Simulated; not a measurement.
The starting structures come from a database of crystals and need not be the phases stable at ambient conditions.

 Where the default PAW files enter, the runs use the earlier of the program's two default sets.

Crystal: BaBrF (P4/nmm, not sure to be the ambient phase, 6 atoms a cell, 25.7 Å³ an atom); both levels run on this one cell.

Complex bands along the normal of (001) by the program (plane waves, PAW, no spin-orbit coupling). r2SCAN gives a gap of 5.39 eV and a slowest mid-gap decay of 0.377 1/Å.

### Question
What does PBE give on the same cell, and what does that do to the current through 2 nm?

### Answer
Gap 4.88 eV, κ = 0.351 1/Å. The mid-gap transmission through 2 nm changes by exp(2 × 20 × (0.377 − 0.351)) = a factor of 2.8 against r2SCAN.

The program is a code for electronic structure.
